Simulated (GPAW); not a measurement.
# Converging the plane-wave cutoff: Ni3Al (P4mm, 4 atoms in the cell)

```xyz
4
Lattice="3.5878 0.0000 0.0000 0.0000 3.5878 0.0000 0.0000 0.0000 3.5878" Properties=species:S:1:pos:R:3 pbc="T T T"
Al     0.0000     0.0000     0.0500
Ni     0.0000     1.7939     1.7939
Ni     1.7939     0.0000     1.7939
Ni     1.7939     1.7939     0.0000
```
Moments meant for the start (each program seeds them in its own way; μB, in the order of the atoms Al Ni Ni Ni): 0.0 0.5 0.5 0.5.

Method: PBE, GPAW PAW datasets PBE (gpaw-data 1.0.1) (plane waves; GPAW).

Base settings: spinpol = true; mode = pw; ecut = 800 eV; xc = PBE; kpts = 3 3 3; mesh shift (steps) = 0 0 0; occupations.name = methfessel-paxton; occupations.width = 0.1 eV; occupations.order = 0; nbands = -8.

The second cell is the first with its lattice scaled by 0.98.

The mesh stays at the base's, so the ladder's end is converged at best in this setting alone.

Only quantities that move along the ladder and can be compared are tabulated.

The count of work is k-points × plane waves × bands × iterations; it is no time. 

The starting cell has typed, rounded lattice constants, without a prior relaxation at this level. Its lattice was rescaled by up to half a per cent. One atom was moved a little off its site on purpose. The magnetic order is the one reached from the typed start; others were not searched systematically. Without a gap this mesh is coarse (it stands for a supercell whose shortest vector is 11 Å).

Steps (ecut): 280 eV; 320 eV; 360 eV; 400 eV; 440 eV; 480 eV; 560 eV; 640 eV; 720 eV; 800 eV; 880 eV; 960 eV; 1080 eV; 1200 eV; 1400 eV; 1600 eV; 1920 eV.

### Question
What is the coarsest ecut that holds the energy of the compressed cell less the first within 1 meV/atom of the last step, with all finer ones?

### Answer
320 eV, at 0.074 of the last step's count of work; the step before is off by 1.8 meV/atom.

### Question
What is the coarsest ecut that holds the pressure within 0.05 GPa of the last step, with all finer ones?

### Answer
640 eV, at 0.21 of the last step's count of work; the step before is off by 0.14 GPa.

### Question
What is the coarsest ecut that holds the free energy within 2 meV/atom of the last step, with all finer ones?

### Answer
560 eV, at 0.15 of the last step's count of work; the step before is off by 6.0 meV/atom.

```csv
ecut,free energy less the last step's (meV/atom),energy of the compressed cell less the first (meV/atom),pressure (GPa),count of work / last
280 eV,149.71,19.39,-4.47,0.050
320 eV,95.73,21.68,-4.35,0.074
360 eV,56.57,20.38,-3.81,0.092
400 eV,29.14,22.01,-2.90,0.11
440 eV,14.49,20.96,-2.07,0.13
480 eV,6.02,21.04,-1.46,0.14
560 eV,1.07,21.11,-1.04,0.15
640 eV,0.34,21.13,-0.89,0.21
720 eV,0.20,21.13,-0.89,0.23
800 eV,0.16,21.14,-0.92,0.31
880 eV,0.12,21.14,-0.90,0.31
960 eV,0.09,21.14,-0.89,0.35
1080 eV,0.07,21.15,-0.89,0.42
1200 eV,0.05,21.14,-0.89,0.50
1400 eV,0.03,21.14,-0.89,0.62
1600 eV,0.01,21.15,-0.90,0.76
1920 eV,0.00,21.15,-0.90,1.0
```

The energy difference between the two cells stays within 1 meV/atom of the last step's from 320 eV on, the total only from 640 eV on: much of the error is common to both cells and cancels.

At the lowest cutoff the pressure lies 3.6 GPa under the last step's, the usual sign of Pulay stress in an incomplete plane-wave basis.
